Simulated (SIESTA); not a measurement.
Input and output of a self-consistent single point for SrClF (P4/nmm, 6 atoms in the cell) (SIESTA).

Method: LDA PW92, numerical atomic orbitals DZP, PseudoDojo LDA standard norm-conserving potentials (rewritten from UPF to PSML) run with SIESTA 5.4.2.

```
SrClF
1.0
    4.12963     0.00000     0.00000
    0.00000     4.12963     0.00000
    0.00000     0.00000     6.97661
Sr Cl F
2 2 2
Direct
  0.00000   0.50000   0.79950
  0.50000   0.00000   0.20050
  0.50000   0.00000   0.64490
  0.00000   0.50000   0.35510
  0.50000   0.50000   0.00000
  0.00000   0.00000   0.00000
```

Reference input (self-consistent single point, DFT, GGA PBEsol, numerical atomic orbitals DZP, PseudoDojo PBEsol standard norm-conserving potentials (rewritten from UPF to PSML)): XC.functional = GGA; XC.authors = PBEsol; potentials = PseudoDojo PBEsol standard; PAO.BasisSize = DZP; PAO.EnergyShift = 0.01 Ry; MeshCutoff = 300 Ry; kgrid.MonkhorstPack = 7 7 4; OccupationFunction = FD; ElectronicTemperature = 116.05 K; MaxSCFIterations = 150; SCF.Mixer.Method = Pulay; SCF.Mixer.Weight = 0.2. This run's input differs from it in these lines:

```diff
@@ -1,2 +1,2 @@
-# files in the folder: Sr.psml Cl.psml F.psml (PseudoDojo PBEsol standard)
+# files in the folder: Sr.psml Cl.psml F.psml (PseudoDojo LDA standard)
 SystemName  SrClF
@@ -27,4 +27,4 @@
 
-XC.functional                GGA
-XC.authors                   PBEsol
+XC.functional                LDA
+XC.authors                   PW92
 PAO.BasisSize                DZP
```

Log, with long lists cut:

```
        iscf     Eharris(eV)        E_KS(eV)     FreeEng(eV)     dDmax    Ef(eV) dHmax(eV)
   scf:    1    -4103.237923    -4103.077451    -4103.077451  1.174238 -4.982238  6.905434
   scf:    2    -4104.808366    -4104.032248    -4104.032248  0.120954 -5.425731  3.572447
   scf:    3    -4104.545547    -4104.408254    -4104.408254  0.113714 -6.119022  0.732411
   scf:    4    -4104.436807    -4104.429911    -4104.429911  0.052547 -6.566291  0.410566
   scf:    5    -4104.417994    -4104.429384    -4104.429384  0.023453 -6.626969  0.382855
   [... 3 lines left out ...]
   scf:    9    -4104.434370    -4104.434358    -4104.434358  0.001066 -6.631233  0.001694
   scf:   10    -4104.434358    -4104.434358    -4104.434358  0.000073 -6.631341  0.000740
   scf:   11    -4104.434358    -4104.434358    -4104.434358  0.000030 -6.631454  0.000220
   scf:   12    -4104.434358    -4104.434358    -4104.434358  0.000008 -6.631392  0.000001
SCF Convergence by DM+H criterion
max |DM_out - DM_in|         :     0.0000081355
max |H_out - H_in|      (eV) :     0.0000014802
SCF cycle converged after 12 iterations

Using DM_out to compute the final energy and forces

siesta: E_KS(eV) =            -4104.4344

siesta: E_KS - E_eggbox =     -4104.4344

siesta: Atomic forces (eV/Ang):
     1    0.000000   -0.000000   -0.034594
     2   -0.000000    0.000000    0.034594
     3    0.000000    0.000000   -0.081044
     4   -0.000000   -0.000000    0.081044
     5   -0.000000    0.000000   -0.000000
     6   -0.000000   -0.000000   -0.000000
   Tot    0.000000    0.000000    0.000000
   Max    0.081044
   Res    0.029373    sqrt( Sum f_i^2 / 3N )
   Max    0.081044    constrained

   [... lines left out ...]
siesta: FreeEng =     -4104.434358
   [... lines left out ...]
siesta:     0.024463   -0.000000    0.000000
siesta:    -0.000000    0.024463    0.000000
siesta:     0.000000    0.000000    0.027470

siesta: Cell volume =        118.978018 Ang**3

siesta: Pressure (static):
siesta:                Solid            Molecule  Units
siesta:          -0.00027735         -0.00026794  Ry/Bohr**3
siesta:          -0.02546554         -0.02460144  eV/Ang**3
siesta:         -40.80028798        -39.41585683  kBar
```

The run converged in 12 iterations. Against the reference run the pressure goes from -1.03 to -4.08 GPa, the largest force goes from 0.189 to 0.081 eV/Å and the gap on the mesh goes from 5.702 to 5.486 eV.

The starting cell comes from a database of computed structures (which also holds hypothetical and non-ambient phases and stackings), without a prior relaxation at this level. Values carry the incompleteness of an atom-centred basis. The basis of the alkali or alkaline-earth atoms may lack their empty d shell, which can raise the gap. With a pressure of about -4 GPa the cell is away from its equilibrium volume at this level.
